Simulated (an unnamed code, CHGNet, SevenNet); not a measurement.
MoN (P6₃/mmc, No. 194, 4 atoms in the cell; start mp-1065394; a measured phase of this formula has another space group): volume per atom by level of theory

No measured value is used here.

```
level (code)     value (Å³/atom)
---------------  ---------------
CHGNet 0.3.0               10.19
SevenNet-0                 10.18
SevenNet-l3i5              10.18
LDA (unnamed code)                9.62
PBEsol (unnamed code)             9.78
```

The crystal itself was run without spin with LDA, PBEsol; a magnetic state was not tried in these runs. CHGNet 0.3.0, SevenNet-0, SevenNet-l3i5, LDA, PBEsol: the relaxation could not lower the start's symmetry, so the cell can be a saddle point above a distorted one. LDA, PBEsol: the run has no spin polarisation, so it can have missed a magnetic state. The unnamed code's density-functional and Hartree–Fock values are scalar-relativistic unless marked +SOC, with PAW data made under PBE.

Machine-learned potentials (CHGNet 0.3.0, SevenNet-0, SevenNet-l3i5) are trained on DFT data: a solid inside that data is no test of them.

A start named mp-… is a Materials Project structure, which need not be a measured phase.

The unnamed code is a quantum-chemistry and plane-wave program.
